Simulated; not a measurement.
Defect migration in ZrB2 (P6/mmm): Zr vacancy, neutral cell. The step: a nearby Zr atom hops onto the vacant site; the atom moves 3.09 Å along (0.00, -0.97, 0.00) of the unit cell; the moving atom starts with neighbours 4 B at 2.53, 4 B at 2.55, 4 B at 2.57; 2 Zr at 3.13, 2 Zr at 3.19, Zr at 3.25 Å and ends with 4 B at 2.53, 4 B at 2.55, 4 B at 2.57; 2 Zr at 3.13, 2 Zr at 3.19, Zr at 3.25 Å. A PBE band (plane-wave PAW, a 2×2×2 k-point mesh shifted by half a step along c, 81 host sites, 27 SCF runs with any check of the saddle's order, static, no finite-size correction) gives a forward barrier of 5.84 eV. The saddle point's order was not checked, and it lies on a symmetry element of the cell, where a band can be held. Forms of the defect that were not tried may lie lower.

Single points at the band's start and saddle point can refine it. Rough cost of one point, in units of the band's mean SCF on the same machine:

```
Level                                                                  Cost of one point
---------------------------------------------------------------------  -----------------
PBE, a 3×3×3 k-point mesh shifted by half a step along c                         about 3
r2SCAN at 500 eV, a 2×2×2 k-point mesh shifted by half a step along c            under 2
```

### Question
Which of these move the barrier by more than 0.1 eV, and how far does each move it?

### Answer
PBE, a 3×3×3 k-point mesh shifted by half a step along c: +0.14 eV; r2SCAN at 500 eV, a 2×2×2 k-point mesh shifted by half a step along c: +0.13 eV. Each functional is compared with PBE at the same k-points.

The program is a first-principles code.
